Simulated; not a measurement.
A 32-atom cell of (Al,Ga)As started in the zinc blende structure, site fractions Al 0.125, Ga 0.875, short-range order -0.05 among the nearest mixed sites (0 is random, a negative value favours unlike neighbours), space group Fmm2 at the end, an ordered arrangement that its symmetry holds. The mixed sublattice has 16 sites.

The mixing enthalpy is taken against the end members in the zinc blende type, relaxed in the same cell and mesh.

The numbers are results of PBE (plane waves to 420 eV, PAW), not measurements. Scalar-relativistic, without spin–orbit coupling; PBE gaps are too small against experiment. Its k-point mesh 3×3×3, Fermi–Dirac width 0.01 eV.

```
cell      energy at zero smearing (eV)
--------  ----------------------------
AlAs                        -86313.852
GaAs                       -138237.745
AlGa7As8                   -131747.216
```

Question: Work out the mixing enthalpy per mixed site and the interaction parameter Ω of a regular solution.

Answer: With x = 14/16 of the second end member, ΔH = [-131747.216 − 2/16 × (-86313.852) − 14/16 × (-138237.745)] / 16 = 2.6 meV against the separate end members. Ω = ΔH / x(1 − x) = 24 meV.
